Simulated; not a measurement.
System: GaSe (P-6m2, No. 187). Method: r²SCAN (PAW).

Settings: plane-wave cutoff 560 eV, 12×12×2 k mesh (along the axes of the cell as run), Fermi–Dirac smearing 0.01 eV, scalar-relativistic PAW data made under PBE.

Computed at the level's own relaxed cell.

Estimate the band gap, equilibrium lattice constant a and c axis length that the calculation returns.


- band gap = 1.59 eV (on the SCF k mesh)
- equilibrium lattice constant a = 3.772 Å
- c axis length = 16.670 Å

Note: the volume lies 6 % above that of the published cell; the cell has widely spaced layers and the level no dispersion term, so their spacing and the moduli can rest on weak binding.

Spin–orbit coupling is not included.

Computing time: around 13 core-minutes (rough).
